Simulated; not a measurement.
A structure of Sc-slab on WS2 (a run towards one local minimum of the spacing) (WS2 trigonal-prismatic (1H); facing atoms over hollows or bridges; layers strained to one cell) off equilibrium:

```yaml
crystal:
  lattice:
    - [3.15936, 0.00000, 0.00000]
    - [-1.57968, 2.73608, 0.00000]
    - [0.00000, 0.00000, 31.69000]
  atoms:
    - { symbol: S, position: [0.66667, 0.33333, 0.28400] }
    - { symbol: W, position: [0.33333, 0.66667, 0.33354] }
    - { symbol: S, position: [0.66667, 0.33333, 0.38309] }
    - { symbol: Sc, position: [0.00000, 0.00000, 0.47460] }
    - { symbol: Sc, position: [0.66667, 0.33333, 0.55506] }
    - { symbol: Sc, position: [0.00000, 0.00000, 0.63553] }
    - { symbol: Sc, position: [0.66667, 0.33333, 0.71600] }
```

The numbers are results of PBE+D3(BJ) (plane waves to 420 eV, PAW), not measurements. Spin–orbit coupling is left out. Its k-point mesh 15×15×1, Fermi–Dirac width 0.05 eV. A dipole correction is on.

### Question
What forces act on the atoms (eV/Å, in the order given)?

### Answer
| atom | Fx | Fy | Fz |
|---|---|---|---|
| S1 | 0.000 | 0.000 | -0.214 |
| W2 | 0.000 | 0.000 | -0.349 |
| S3 | 0.000 | 0.000 | 0.927 |
| Sc4 | 0.000 | 0.000 | -0.243 |
| Sc5 | 0.000 | 0.000 | -0.295 |
| Sc6 | 0.000 | 0.000 | 0.105 |
| Sc7 | 0.000 | 0.000 | 0.068 |
